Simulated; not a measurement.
## CdI2: thickness series

Start from CdI$_{2}$ in the CdI2 type structure (space group P-3m1, No. 164; a = 4.242 Å, c = 6.824 Å; layered, stacked along the Cartesian z axis).

Free-standing slabs (3 atom(s) a layer) normal to the stacking axis with 15 Å of vacuum; in-plane cell relaxed.

Calculations: PBE-D3(BJ)/PAW, no SOC, earlier PAW set.

Notes on the quantities. excess energy per area of both faces: slab less bulk energy over the cell's area: twice a surface energy.

```csv
variant,band gap,gap character,excess energy per area of both faces
base,2.30 eV,–,–
1 layer,?,?,?
2 layers,2.36 eV,"indirect, Γ–M (18 % along) → M",0.23 J/m²
3 layers,2.34 eV,"indirect, k = (0, 0.111, 0) in the run's primitive reciprocal basis → M",0.23 J/m²
```

Task: Some entries are withheld; estimate them.

Result: 
- 1 layer, band gap: 2.44 eV
- 1 layer, gap character: indirect, Γ → M
- 1 layer, excess energy per area of both faces: 0.22 J/m²

Slab and bulk share the same 9 × 9 in-plane k-mesh; the bulk has 5 points along the stacking axis, the slabs one. Spin-orbit coupling, missing from the scalar runs, can matter with I. Whether these cells are dynamically stable was not tested.
